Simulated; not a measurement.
Zinc-blende NaCl (model structure): properties by level of theory

| level (code) | lattice parameter a (Å) | formation enthalpy (eV/atom) |
|---|---|---|
| PBE | 6.253 | -1.780 |
| PBE-D3(BJ) | 6.143 | -1.847 |
| rVV10 | 6.158 | -1.898 |
| HSE06 | 6.215 | -1.869 |

Caveats: hybrids on metals are sensitive to the k mesh and can open a false gap (HSE06). The program's density-functional and Hartree–Fock values are scalar-relativistic unless marked +SOC, with PAW data made under PBE.

A model structure was made by putting elements into a prototype or built by hand; it is no filed structure, need not be a known phase, and can be a saddle point held by its symmetry.

The program is an electronic-structure code.
